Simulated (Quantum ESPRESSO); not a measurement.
Output of a Quantum ESPRESSO run (abridged):

```
     Message from routine setup:
     using ibrav=0 with symmetry is DISCOURAGED, use correct ibrav instead
     G-vector sticks info
     --------------------
     sticks:   dense  smooth     PW     G-vecs:    dense   smooth      PW
     Sum        1369     769    241                33223    14331    2421

     bravais-lattice index     =            0
     lattice parameter (alat)  =       7.9208  a.u.
     unit-cell volume          =     351.3883 (a.u.)^3
     number of atoms/cell      =            1
     number of atomic types    =            1
     number of electrons       =        10.00
     number of Kohn-Sham states=            9
     kinetic-energy cutoff     =      45.0000  Ry
     charge density cutoff     =     315.0000  Ry
     scf convergence threshold =      1.0E-08
     mixing beta               =       0.7000
     number of iterations used =            8  plain     mixing
     Exchange-correlation= PBE
                           (   1   4   3   4   0   0   0)

     crystal axes: (cart. coord. in units of alat)
               a(1) = (   0.000000   0.707107   0.707107 )
               a(2) = (   0.707107   0.000000   0.707107 )
               a(3) = (   0.707107   0.707107   0.000000 )

     reciprocal axes: (cart. coord. in units 2 pi/alat)
               b(1) = ( -0.707107  0.707107  0.707107 )
               b(2) = (  0.707107 -0.707107  0.707107 )
               b(3) = (  0.707107  0.707107 -0.707107 )

     ./Sr.pbe-spn-rrkjus_psl.1.0.0.UPF
     Pseudo is Ultrasoft + core correction, Zval = 10.0
     Using radial grid of 1221 points,  6 beta functions with:
     Q(r) pseudized with 0 coefficients

     atomic species   valence    mass     pseudopotential
     Sr               10.00    87.62000     Sr( 1.00)

     48 Sym. Ops., with inversion, found

   Cartesian axes

     site n.     atom                  positions (alat units)
         1        Sr     tau(   1) = (   0.0000000   0.0000000   0.0000000  )

     number of k points=    29  Fermi-Dirac smearing, width (Ry)=  0.0073
                       cart. coord. in units 2pi/alat
        k(    1) = (   0.0000000   0.0000000   0.0000000), wk =   0.0039062
        k(    2) = (   0.0883883   0.0883883  -0.0883883), wk =   0.0312500
        k(    3) = (   0.1767767   0.1767767  -0.1767767), wk =   0.0312500
   [... 26 lines left out ...]

     Dense  grid:    33223 G-vectors     FFT dimensions: (  45,  45,  45)

     Smooth grid:    14331 G-vectors     FFT dimensions: (  36,  36,  36)

     Initial potential from superposition of free atoms

     starting charge       9.9926, renormalised to      10.0000

     Self-consistent Calculation

     iteration #  1     ecut=    45.00 Ry     beta= 0.70
     Davidson diagonalization with overlap
     ethr =  1.00E-02,  avg # of iterations =  7.4

     Threshold (ethr) on eigenvalues was too large:
     Diagonalizing with lowered threshold

     Davidson diagonalization with overlap
     ethr =  1.54E-05,  avg # of iterations =  6.7

     total energy              =     -70.19833682 Ry
     estimated scf accuracy    <       0.00127139 Ry

     iteration #  2     ecut=    45.00 Ry     beta= 0.70
     Davidson diagonalization with overlap
     ethr =  1.27E-05,  avg # of iterations =  1.0

     total energy              =     -70.19841043 Ry
     estimated scf accuracy    <       0.00011608 Ry

     iteration #  3     ecut=    45.00 Ry     beta= 0.70
     Davidson diagonalization with overlap
     ethr =  1.16E-06,  avg # of iterations =  3.3

     total energy              =     -70.19841852 Ry
     estimated scf accuracy    <       0.00000046 Ry

     iteration #  4     ecut=    45.00 Ry     beta= 0.70
     Davidson diagonalization with overlap
     ethr =  4.60E-09,  avg # of iterations =  3.2

     total energy              =     -70.19841893 Ry
     estimated scf accuracy    <       0.00000002 Ry

     iteration #  5     ecut=    45.00 Ry     beta= 0.70
     Davidson diagonalization with overlap
     ethr =  2.39E-10,  avg # of iterations =  2.4

     End of self-consistent calculation

          k = 0.0000 0.0000 0.0000 (  1807 PWs)   bands (ev):

   -30.9723 -12.8498 -12.8498 -12.8498   1.7867   7.9284   7.9284   7.9284
     9.4872

          k = 0.0884 0.0884-0.0884 (  1802 PWs)   bands (ev):

   -30.9697 -12.8858 -12.8546 -12.8546   2.0492   7.5427   8.0409   8.0410
     9.3415

   [... 27 blocks of this kind left out ...]

     the Fermi energy is     5.4864 ev

!    total energy              =     -70.19841894 Ry
     estimated scf accuracy    <          6.0E-10 Ry
     smearing contrib. (-TS)   =      -0.00273426 Ry
     internal energy E=F+TS    =     -70.19568467 Ry

     The total energy is F=E-TS. E is the sum of the following terms:
     one-electron contribution =     -24.51221520 Ry
     hartree contribution      =      13.50020938 Ry
     xc contribution           =     -18.25348232 Ry
     ewald contribution        =     -40.93019652 Ry

     convergence has been achieved in   5 iterations

     Forces acting on atoms (cartesian axes, Ry/au):

     atom    1 type  1   force =     0.00000000    0.00000000    0.00000000

     Total force =     0.000000     Total SCF correction =     0.000000

          total   stress  (Ry/bohr**3)                   (kbar)     P=        6.95
   0.00004721  -0.00000000  -0.00000000            6.95       -0.00       -0.00
  -0.00000000   0.00004721  -0.00000000           -0.00        6.95       -0.00
  -0.00000000  -0.00000000   0.00004721           -0.00       -0.00        6.95

   JOB DONE.
```

Task: Write an input that gives this output.

Result: Other spellings and defaults could give the same log, and not every line can be read from it. The input that was run (DFT, PBE, plane waves, PSlibrary ultrasoft (PBE) pseudopotentials):

```fortran
&CONTROL
   calculation = 'scf',
   prefix = 'scf',
   outdir = './tmp',
   pseudo_dir = './',
   tprnfor = .true.,
   tstress = .true.,
/
&SYSTEM
   ibrav = 0,
   nat = 1,
   ntyp = 1,
   ecutwfc = 45,
   ecutrho = 315,
   occupations = 'smearing',
   smearing = 'fd',
   degauss = 0.0073499,
/
&ELECTRONS
   conv_thr = 1e-8,
   mixing_beta = 0.7,
/
ATOMIC_SPECIES
Sr    87.6200  Sr.pbe-spn-rrkjus_psl.1.0.0.UPF
ATOMIC_POSITIONS {angstrom}
Sr    0.00000000    0.00000000    0.00000000
K_POINTS {automatic}
8 8 8  0 0 0
CELL_PARAMETERS {bohr}
   0.00000000     5.60083076     5.60083076
   5.60083076     0.00000000     5.60083076
   5.60083076     5.60083076     0.00000000
```

The starting cell comes from a database of computed structures (which also holds hypothetical and non-ambient phases and stackings), without a prior relaxation at this level. Its lattice was rescaled by a random factor within 2.5 % of one.
